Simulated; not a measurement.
Bond-angle distributions (per cent of the angles at each element, bins of 10°) of a relaxed model of amorphous Ta₁₈O₁₈N₁₈ at 8.51 g/cm³. Calculation: PBE, scalar-relativistic without spin-orbit coupling (plane waves to 420 eV, PAW).

It comes from a melt-quench run on a machine-learned potential (CHGNet), relaxed afterwards by DFT. O and N atoms were pushed apart under 1.9 Å during the dynamics, to hinder bonds among them. It is the lowest in DFT energy of 2 quenches. It is a model cell: composition and starting density were chosen by hand, and all elements were melted together. No dispersion term was used. Its density started from a set value of 8.51 and ended at 8.51 g/cm³. Cooling (nominally 150 K/ps over its main leg) ran many orders faster than in experiment, which tends to leave more defects and strain. One small periodic cell is one sample of the glass; other quenches scatter about these values. The volume was held where the preparation left it, at a PBE pressure of 4.1 GPa. Stress components on the final sampling reach 5.2 GPa. On a 2×2×2 Γ-centred mesh force components of up to 0.27 eV/Å stay, since the relaxation ran on the zone centre alone.

Neighbours within Ta-Ta 3.12 Å, Ta-O 2.34 Å, Ta-N 2.66 Å, O-O 1.58 Å, O-N 1.64 Å, N-N 1.70 Å count as bonded. Two cations that share two anions don't count as bonded, nor two that share one unless they lie closer than Ta-Ta 3.04 Å.

```
angle (°)  at Ta  at N
---------  -----  ----
50-60          0     0
60-70          2     0
70-80         17     0
80-90         16     2
90-100        16    32
100-110       16    22
110-120       10    10
120-130        4    10
130-140        5    12
140-150        5     3
150-160        3     7
160-170        6     3
170-180        0     0
```

They go with these counts of neighbours within the cut-offs, cation contacts included: Ta mean 5.3, most often 5; N mean 3.1, most often 3.
